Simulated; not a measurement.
**Ta2O5 (I4/mmm, No. 139, 7 atoms in the cell; start mp-1218001)**

Calculation: PBEsol (plane waves, PAW).

Run with plane-wave cutoff 520 eV, 10×10×10 k mesh, Fermi–Dirac smearing 0.01 eV, scalar-relativistic PAW data made under PBE.

Cell (relaxed at this level):

```
Ta2O5
1.0
   -2.62040     2.62040     4.79152
    2.62040    -2.62040     4.79152
    2.62040     2.62040    -4.79152
Ta O
2 5
Cartesian
  0.00000   0.00000   1.88444
  0.00000   0.00000   7.69860
  0.00000   0.00000   0.00000
 -1.31020   1.31020   2.39576
  1.31020   1.31020  -2.39576
  1.31020  -1.31020   2.39576
  1.31020   1.31020   2.39576
```

```json
{
  "band_gap": "1.64 eV"
}
```

Spin–orbit coupling is not included.

Computed values are for the static lattice.

Computing time: about 20 core-seconds (a rough figure).

A start named mp-… is a Materials Project structure, which need not be a measured phase.
